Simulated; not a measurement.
Faces of rock-salt PbTe in 1x1 cells, as slabs relaxed from ideal cuts; for each face the lowest of the symmetric, stoichiometric cuts and spin starts that were computed. The slabs keep the symmetry of their cuts; real faces may buckle, or reconstruct in larger cells. No spin-orbit coupling, no Hubbard U.

The numbers are results of PBE (plane waves to 420 eV, PAW), not measurements.

```tsv
face	cell area (Å²)	outermost plane spacing of the ideal cut (Å)	γ unrelaxed (J/m²)	γ relaxed (J/m²)	ionisation potential, top face (eV)
(100)	21.59	3.29	0.22	0.17	4.59
(110)	30.53	2.32	0.41	?	not given
(210)	48.28	1.47	0.34	0.23	4.36
(211)	52.89	1.34	0.54	0.32	?
(221)	64.77	1.10	0.57	?	4.71
```

Q: Some entries are withheld; supply them.

A: 
- (110), γ relaxed (J/m²): 0.24
- (211), ionisation potential, top face (eV): 4.54
- (221), γ relaxed (J/m²): 0.31
